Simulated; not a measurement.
The parent structure is Ni₃Sn₄ (space group C2/m, No. 12; non-magnetic).

```
Ni3Sn4
1.0
    6.15365    -2.04983     0.00000
    6.15365     2.04983     0.00000
   -1.37363     0.00000     5.08993
Ni Sn
3 4
Direct
  0.00000   0.00000   0.00000
  0.78393   0.78393   0.66394
  0.21607   0.21607   0.33606
  0.57245   0.57245   0.31293
  0.42755   0.42755   0.68707
  0.82848   0.82848   0.18808
  0.17152   0.17152   0.81192
```

Cartesian axes are those of the cell as printed.

Method: PBE (plane waves to 420 eV, PAW, no spin-orbit coupling), earlier PAW set.

Before the change:

Pressure: 0.0 GPa

The change: the cell is compressed by 4.18 % along z with no lateral relaxation, atoms relaxed at fixed cell.

Estimate the effect on the pressure and energy relative to the base.

The pressure (mean of the normal stresses, compression positive) goes from zero to 4.9 GPa; the energy grows by 18 meV/atom.

Without a gap, meshes like the base's 11×11×8 leave anisotropic stresses uncertain by several tenths of a GPa, and small strain energies with them. The cells carry an imposed strain or load. Whether these cells are dynamically stable was not tested. Seeded moments were not kept for the base. The final runs are not spin-polarised.

The program is an electronic-structure code.
